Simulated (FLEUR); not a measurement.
Input and output of a self-consistent single point for ZrC (I4mm, 2 atoms in the cell) (FLEUR).

Level of theory: PBE, all-electron FLAPW (FLEUR), scalar-relativistic valence.

The change in words: lattice scaled by 0.98; fermiSmearingEnergy: 0.00367493 Htr → 0.00183747 Htr; kpt_div: 6 6 6 → 11 11 11; kpt_gamma: true → false. Reference geometry:
```
ZrC
1.0
    0.00000     2.35705     2.35705
    2.35705     0.00000     2.35705
    2.35705     2.35705     0.00000
Zr C
1 1
Direct
  0.01061   0.01061   0.98939
  0.50000   0.50000   0.50000
```

Reference input (self-consistent single point, DFT, PBE, all-electron FLAPW (FLEUR), scalar-relativistic valence): Kmax = 4.1 1/bohr; GmaxXC = 14.3 1/bohr; xcFunctional = pbe; jspins = 1; l_soc = F; mode = hist; fermiSmearingEnergy = 0.00367493 Htr; mesh (inpgen div1-3) = 6 6 6; inpgen gamma flag = true; Gmax = 14.3 1/bohr; numbands = 0; maxIterBroyd = 15. This run's input differs from it in these lines:

```diff
@@ -3,5 +3,5 @@
 &input film=f /
-0.0000000000 4.4541789620 4.4541789620
-4.4541789620 0.0000000000 4.4541789620
-4.4541789620 4.4541789620 -0.0000000000
+0.0000000000 4.3650953828 4.3650953828
+4.3650953828 0.0000000000 4.3650953828
+4.3650953828 4.3650953828 0.0000000000
 1.0
@@ -14,3 +14,3 @@
 &comp jspins=1 /
-&kpt div1=6 div2=6 div3=6 gamma=t /
+&kpt div1=11 div2=11 div3=11 /
 &end /
@@ -34,3 +34,3 @@
    <cell>
-      <bzIntegration valenceElectrons="16.0" mode="hist" fermiSmearingEnergy="0.00367493">
+      <bzIntegration valenceElectrons="16.0" mode="hist" fermiSmearingEnergy="0.00183747">
          <kPointListSelection listName="default-1"/>
@@ -43,5 +43,5 @@
          <bravaisMatrix>
-            <row-1>    0.0000000000000000     4.4541789620000003     4.4541789620000003</row-1>
-            <row-2>    4.4541789620000003     0.0000000000000000     4.4541789620000003</row-2>
-            <row-3>    4.4541789620000003     4.4541789620000003     0.0000000000000000</row-3>
+            <row-1>    0.0000000000000000     4.3650953827999999     4.3650953827999999</row-1>
+            <row-2>    4.3650953827999999     0.0000000000000000     4.3650953827999999</row-2>
+            <row-3>    4.3650953827999999     4.3650953827999999     0.0000000000000000</row-3>
          </bravaisMatrix>
```

Output, abridged:

```
 Iteration:     1   Distance:      22.54301918 me/bohr^3
 Iteration:     2   Distance:      18.80784190 me/bohr^3
 Iteration:     3   Distance:       6.27782046 me/bohr^3
 Iteration:     4   Distance:       4.72872254 me/bohr^3
 Iteration:     5   Distance:       0.96521761 me/bohr^3
   [... 6 lines left out ...]
 Iteration:    12   Distance:       0.00026757 me/bohr^3
 Iteration:    13   Distance:       0.00005083 me/bohr^3
 Iteration:    14   Distance:       0.00002697 me/bohr^3
 Iteration:    15   Distance:       0.00000748 me/bohr^3
 Reset of history
 Run finished successfully
 Stop message:
   Structural relaxation: new displacements generated

[file out, last iteration]
             iter=     16
[...]
          total density-effective poten   -5.8990885107E+03
          total charge density-energy d   -1.1982082313E+02
 Updated energy parameters for spin:           1
[...]
 fermi energy and band-weighting factors:

[...]
FERMIE:
          first approx. to ef    (T=0)  :   0.474654 htr   (energy of the highest occ. eigenvalue)
          number of occ. states  (T=0)  :       1006
          first approx. to seigv (T=0)  :  -2.960180 htr
          sum of weights of occ. states :   8.000751
          sum of semicore charge        :   0.000000 e
FERHIS:  Fermi-Energy by histogram:
          bandgap                     :   0.000041 htr
   [... lines left out ...]
          charge neutrality (T=0)     :   0.001503    (zero if the highest occ. eigenvalue is "entirely" occupied)
     EF_NEWTON:  Adjust Fermi-Energy by Newton-Method.
 Direct bandgap for spin            1 :    3.6720822512226192E-003  Htr
 ---->    free energy=                     -3637.3768706527 htr
   [... lines left out ...]
      extrapolation for T->0
 ---->    total electron energy=           -3637.3768120038 htr
 ***** TOTAL FORCES ON ATOMS *****
 TOTAL FORCE FOR ATOM TYPE=  1  X=  0.000   Y=  0.000   Z=  0.093
                       FX_TOT= 0.000000 FY_TOT= 0.000000 FZ_TOT=-0.007920
 TOTAL FORCE FOR ATOM TYPE=  2  X=  4.365   Y=  4.365   Z=  4.365
                       FX_TOT= 0.000000 FY_TOT= 0.000000 FZ_TOT= 0.007899
```

The run converged in 15 iterations. FLEUR gives forces in its relaxation mode, with a further iteration, so its stop message speaks of a relaxation. Against the reference run the free energy goes up by 32.0 meV/atom and the largest force goes from 0.304 to 0.407 eV/Å.

The starting cell has typed, rounded lattice constants, without a prior relaxation at this level. Its lattice was rescaled by up to half a per cent. One atom was moved a little off its site on purpose. For this run, on top of that: lattice scaled by 0.98. Values depend on the basis (sphere radii, cutoffs, local orbitals), which need not be converged. The log's line on a gap gives a spacing of levels on this mesh, which the program prints for metals too.

Cost on one core of a shared machine: roughly 80 s.
